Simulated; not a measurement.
The reference is AgCl in the rock salt structure (space group Fm-3m, No. 225; a = 5.6115 Å). Axes: x, y, z lie along the cube axes.

Calculations: PBE, no SOC.

Base values:

- Volume per atom: 22.09 Å³

Modification: biaxial strain +3.00 %, plane normal [001], relaxed out of plane (Cartesian); in-plane vectors clamped, the third vector and the atoms free.

**Question.** How does this affect the energy relative to the base and volume per atom?

**Answer.** The energy increases by 3.7 meV/atom; the volume per atom grows by 0.49 Å³, from 22.09 Å³ to 22.58 Å³.

Whether these cells are dynamically stable was not tested.
